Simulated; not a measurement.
# SnS: biaxial strain +2.20 %, plane normal [001], relaxed out of plane

Base system: SnS in the GeS type structure (space group Pnma, No. 62; a = 11.155 Å, b = 4.000 Å, c = 4.261 Å). Axes: x, y, z lie along a, b, c of the conventional cell.

Now apply this change: tensile biaxial strain of 2.20 % in the plane normal to [001], as in epitaxy on a mismatched substrate; the out-of-plane cell vector and the atoms relax.

All numbers come from Kohn–Sham DFT with the PBE-D3(BJ) functional, run with PAW and 420 eV plane waves, no spin-orbit coupling. Γ-centred 8×3×8 mesh, Fermi–Dirac width 0.05 eV, for the changed cell.

The volume per atom increases by 0.40 Å³ to 24.17 Å³ and the band gap falls by 0.024 eV (0.70 eV → 0.67 eV). The gap character changes from indirect, Γ–Z (83 % along) → Y–Γ (33 % along) to indirect, Γ–Z (83 % along) → Γ and the smallest direct gap increases by 0.015 eV, from 0.85 eV to 0.87 eV. The width of the top valence band stays essentially unchanged (1.79 eV against 1.78 eV) and the out-of-plane strain comes out as -2.65 %. The ratio −ε⊥/ε∥ amounts to 1.20 and the mean in-plane stress (compression positive) amounts to -1.1 GPa.

Final structure (turned so that z lies along the plane normal):

```yaml
crystal:
  lattice:
    - [4.08776, 0.00000, 0.00000]
    - [0.00000, 11.40037, 0.00000]
    - [0.00000, 0.00000, 4.14864]
  atoms:
    - { symbol: Sn, position: [0.75000, 0.37861, 0.59459] }
    - { symbol: Sn, position: [0.25000, 0.12139, 0.09459] }
    - { symbol: Sn, position: [0.25000, 0.62139, 0.40541] }
    - { symbol: Sn, position: [0.75000, 0.87861, 0.90541] }
    - { symbol: S, position: [0.75000, 0.64932, 0.97989] }
    - { symbol: S, position: [0.25000, 0.85068, 0.47989] }
    - { symbol: S, position: [0.25000, 0.35068, 0.02011] }
    - { symbol: S, position: [0.75000, 0.14932, 0.52011] }
```

No phonon test of stability was made.
